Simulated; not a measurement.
Cubic perovskite RbMnF₃ was calculated with PBE0 (plane waves, PAW).

Settings: plane-wave cutoff 460 eV, 6×6×6 k mesh, Fermi–Dirac smearing 0.01 eV, spin-polarised start, scalar-relativistic PAW data made under PBE.

Results at a series of volumes:

```csv
V (Å³/atom),E − E_lowest (meV/atom),P (GPa)
14.700,8.82,3.85
15.087,2.03,1.81
15.601,0.00,-0.49
15.861,1.62,-1.49
16.248,6.86,-2.83
```

Estimate the bulk modulus and its pressure derivative from these points.

V0 = 15.485 Å³/atom, B0 = 65.7 GPa, B′ = 4.7 (fit to the energies at full precision).

Measured, for comparison: equilibrium volume per atom 15.24 Å³/atom (room temperature, not corrected to a static lattice; as tabulated in Dubrovin et al. (2021), arXiv:2110.13026). Computed less measured: equilibrium volume per atom +1.6 %.

Note: the cell holds one Mn and was run ferromagnetic (5 μB per cell), whereas real RbMnF₃ orders antiferromagnetically at low temperature; the relaxation could not lower the start's symmetry, so the cell can be a saddle point above a distorted one.

The computed numbers hold no vibrational or temperature effects.
